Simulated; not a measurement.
A 97-atom cell of Si interstitial in alpha cristobalite, charge +3, off equilibrium (a step of a relaxation). Calculation: PBE, PAW (plane waves to 420 eV). 2×2×2 shifted k-points, spin-polarised from a moment of 1 μB. The relaxation began from the geometry relaxed at the charge before, with small random moves. Other starts of this defect can end lower.

```
97
Lattice="10.166 0.000 0.000 0.000 10.166 0.000 0.000 0.000 14.198" Properties=species:S:1:pos:R:3 pbc="T T T"
Si     1.006     3.931     2.028
Si     1.436     1.231     0.533
Si     3.490     3.830     3.918
Si     4.016     1.068     5.268
O      0.148     1.956     5.344
O      1.546     0.017     1.602
O      1.640     2.572     1.504
O      1.621     3.935     3.837
O      2.635     1.075     6.209
O      3.740     2.267     4.198
O      3.711     4.783     5.179
O      4.271     4.307     2.594
Si     1.417     4.041     8.634
Si     1.194     1.518     6.655
Si     3.817     3.592    10.424
Si     3.707     1.260    12.459
O     -0.029     1.306    14.076
O      0.547     0.534     7.700
O      1.216     3.311     6.902
O      2.737     3.355     9.172
O      2.614     1.152    13.651
O      3.423     2.657    11.669
O      3.773     5.148    10.853
O      5.234     3.163     9.777
Si     1.480     8.601     1.891
Si     1.453     6.247     0.016
Si     4.050     8.538     3.530
Si     4.176     6.311     5.612
O      0.484     5.692     5.903
O      1.516     5.263     1.372
O      1.809     7.739     0.553
O      2.499     8.257     3.120
O      2.855     6.969     6.354
O      4.587     7.227     4.367
O      4.151     9.824     4.526
O      4.947     8.772     2.211
Si     0.757     9.273     8.590
Si     1.476     6.659     7.096
Si     3.404     8.970    10.389
Si     3.614     6.308    11.992
O     -0.049     6.117    13.628
O      1.555     5.604     8.289
O      0.660     8.023     7.466
O      2.205     9.250     9.283
O      2.554     5.783    13.125
O      3.044     7.624    11.229
O      3.531    10.211    11.398
O      4.752     8.760     9.500
Si     5.705     4.203     1.757
Si     6.325     1.570     0.013
Si     8.326     3.592     3.265
Si     8.813     1.068     4.882
O      5.294     1.407     6.176
O      6.603     0.309     0.998
O      5.845     2.795     1.000
O      6.946     4.296     2.920
O      7.916     0.990     6.165
O      8.242     2.077     3.743
O      9.154     4.366     4.753
O      9.556     3.900     2.213
Si     6.647     3.618     9.150
Si     6.611     1.330     7.132
Si     9.276     3.736    10.720
Si     9.126     1.546    12.815
O      5.190     1.248    13.102
O      6.470     0.213     8.265
O      6.913     2.800     7.750
O      7.795     3.290    10.232
O      7.696     2.009    13.449
O      9.763     2.741    11.901
O      9.375     5.276    11.196
O     10.226     3.596     9.355
Si     6.407     8.954     1.512
Si     6.238     6.496    -0.413
Si     8.943     8.486     3.392
Si     9.005     5.984     5.455
O      5.407     6.118     6.640
O      5.802     5.475     0.797
O      6.573     7.936     0.264
O      7.514     8.655     2.690
O      8.046     5.948     6.687
O      8.868     7.160     4.404
O      9.303     9.803     4.318
O     10.143     8.182     2.380
Si     6.303     9.005     9.123
Si     6.691     6.297     7.613
Si     8.760     9.109    10.957
Si     9.039     6.301    12.424
O      5.040     6.622    12.699
O      6.657     5.215     8.803
O      6.834     7.799     8.144
O      7.213     9.062    10.464
O      7.567     5.946    13.030
O      9.143     7.791    11.812
O      8.999    10.389    11.909
O      9.699     9.193     9.609
Si     0.602     3.904     5.295
```

Which atoms (counted from 1) feel the largest forces, and how much energy is released by the end of this relaxation?


```json
[
 {"atom": "O19", "Fx": "0.42", "Fy": "-0.87", "Fz": "2.30", "size (eV/Å)": "2.50"},
 {"atom": "O8", "Fx": "0.99", "Fy": "0.27", "Fz": "-2.15", "size (eV/Å)": "2.38"},
 {"atom": "O59", "Fx": "-1.70", "Fy": "0.32", "Fz": "-1.05", "size (eV/Å)": "2.02"},
 {"atom": "Si51", "Fx": "1.57", "Fy": "1.07", "Fz": "-0.11", "size (eV/Å)": "1.90"},
 {"atom": "Si52", "Fx": "1.76", "Fy": "0.22", "Fz": "-0.34", "size (eV/Å)": "1.81"}
]
```
Relaxation lowers the energy by 1.77 eV.
